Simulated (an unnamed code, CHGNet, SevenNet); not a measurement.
GaS (P6₃/mmc, No. 194, 8 atoms in the cell; start mp-556742): properties by level of theory

This is a layered polytype with the Ga atoms of neighbouring layers above each other. It isn't the ambient β-GaS, which has the same space group but stacks Ga above S.

```
level (code)     lattice constant a (Å)  lattice parameter c (Å)
---------------  ----------------------  -----------------------
CHGNet 0.3.0                      3.646                   15.799
SevenNet-0                        3.635                   17.404
PBEsol (unnamed code)              (withheld)                   16.158
PBE-D4 (unnamed code)                   3.586                   15.131
```

Question: Some entries are withheld; supply them.

Answer: 
- PBEsol (unnamed code), lattice constant a (Å): 3.569

Caveats: SevenNet-0 keeps the same stacking, and its long c comes from a wider gap between the layers; the relaxation could not lower the start's symmetry, so the cell can be a saddle point above a distorted one (CHGNet 0.3.0, SevenNet-0, PBEsol, PBE-D4). The unnamed code's density-functional and Hartree–Fock values are scalar-relativistic unless marked +SOC, with PAW data made under PBE.

The computed numbers hold no vibrational or temperature effects.

A start named mp-… is a Materials Project structure, which need not be a measured phase.
